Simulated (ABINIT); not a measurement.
ABINIT run on AgGaSe2 (I-42d, 8 atoms in the cell): self-consistent single point.

Computed with PBE, norm-conserving pseudopotentials (PseudoDojo nc-sr-05 PBE standard) (plane waves; ABINIT 10.0.3).

The change in words: lattice scaled by 0.98. Reference geometry:
```
CELL_PARAMETERS angstrom
     -2.95127     2.95127     5.36058
      2.95127    -2.95127     5.36058
      2.95127     2.95127    -5.36058
ATOMIC_POSITIONS crystal
  Ga 0.50000 0.50000 0.00000
  Ga 0.25000 0.75000 0.50000
  Ag 0.00000 0.00000 0.00000
  Ag 0.75000 0.25000 0.50000
  Se 0.87500 0.83500 0.46000
  Se 0.16500 0.62500 0.04000
  Se 0.37500 0.41500 0.54000
  Se 0.58500 0.12500 0.96000
```

Reference input (self-consistent single point, DFT, PBE, plane waves, norm-conserving pseudopotentials (PseudoDojo nc-sr-05 PBE standard)): pseudos = [Ga.upf, Ag.upf, Se.upf]; ecut = 86 Ry; occopt = 3; tsmear = 0.02 eV; ngkpt = 3 3 3; nshiftk = 1; shiftk = 0 0 0; potentials = PseudoDojo nc-sr-05 PBE standard; nband = 79; kptopt = 1; nstep = 100; tolvrs = 1e-10. This run's input differs from it in these lines:

```diff
@@ -3,7 +3,7 @@
 pseudos "Ga.upf, Ag.upf, Se.upf"
-acell 12.8384326459 12.8384326459 12.8384326459
+acell 12.5816640325 12.5816640325 12.5816640325
 rprim
-        -0.4344064297    0.4344064297    0.7890387238
-         0.4344064297   -0.4344064297    0.7890387238
-         0.4344064297    0.4344064297   -0.7890387238
+        -0.4344064975    0.4344064975    0.7890386492
+         0.4344064975   -0.4344064975    0.7890386492
+         0.4344064975    0.4344064975   -0.7890386492
 natom 8
```

Log, with long lists cut:

```
--- !BeginCycle
solver: {iscf: 7, nstep: 100, nline: 4, wfoptalg: 0, }
tolerances: {tolvrs: 1.00E-10, }
...

     iter   Etot(hartree)      deltaE(h)  residm     vres2
 ETOT  1  -942.64288334387    -9.426E+02 1.292E+00 6.401E+03
 ETOT  2  -947.23886651197    -4.596E+00 1.533E-02 8.510E+03
 ETOT  3  -947.94423922517    -7.054E-01 4.970E-03 8.357E+02
 ETOT  4  -947.98085112479    -3.661E-02 4.161E-03 4.400E+02
 ETOT  5  -948.01505096187    -3.420E-02 2.696E-03 3.701E+01
   [... 4 lines left out ...]
 ETOT 10  -948.01827478035    -5.277E-09 1.019E-03 3.281E-06
 ETOT 11  -948.01827478066    -3.116E-10 1.676E-04 1.245E-08
 ETOT 12  -948.01827478061     4.923E-11 2.965E-04 1.684E-09
 ETOT 13  -948.01827478063    -2.058E-11 1.015E-04 8.672E-11
 At SCF step   13       vres2   =  8.67E-11 < tolvrs=  1.00E-10 =>converged.

 Cartesian components of stress tensor (hartree/bohr^3)
  sigma(1 1)= -4.36624394E-04  sigma(3 2)=  0.00000000E+00
  sigma(2 2)= -4.36624394E-04  sigma(3 1)=  0.00000000E+00
  sigma(3 3)= -4.11554106E-04  sigma(2 1)=  0.00000000E+00

 ----iterations are completed or convergence reached----

 reduced coordinates (array xred) for    8 atoms
       0.500000000000      0.500000000000      0.000000000000
       0.250000000000      0.750000000000      0.500000000000
       0.000000000000      0.000000000000      0.000000000000
       0.750000000000      0.250000000000      0.500000000000
       0.875000000000      0.835000000000      0.460000000000
       0.165000000000      0.625000000000      0.040000000000
   [... lines left out ...]
 Fermi (or HOMO) energy (hartree) =   0.20456   Average Vxc (hartree)=  -0.38170
 Fermi (or HOMO) energy (eV) =   5.56632   Average Vxc (eV)= -10.38657
   [... lines left out ...]
total_energy        : -9.48018274780631E+02
total_energy_eV     : -2.57968891813507E+04
band_energy         : -1.04280621547000E+02
...

-Cartesian components of stress tensor (GPa)         [Pressure=  1.2600E+01 GPa]
- sigma(1 1)= -1.28459310E+01  sigma(3 2)=  0.00000000E+00
- sigma(2 2)= -1.28459310E+01  sigma(3 1)=  0.00000000E+00
- sigma(3 3)= -1.21083378E+01  sigma(2 1)=  0.00000000E+00

 Calculation completed.
```

The run converged in 13 iterations. Against the reference run the free energy goes up by 82.6 meV/atom, the pressure goes from 6.94 to 12.60 GPa, the largest force goes from 0.828 to 1.074 eV/Å and the gap on the mesh goes from 0.703 to 0.929 eV.

The starting cell has typed, rounded lattice constants, without a prior relaxation at this level. Its lattice was rescaled by a random factor within 2.5 % of one. For this run, on top of that: lattice scaled by 0.98. With a pressure of about 13 GPa the cell is away from its equilibrium volume at this level. Forces in this geometry exceed 1 eV/Å.

Cost on one core of a shared machine: roughly 8 min.
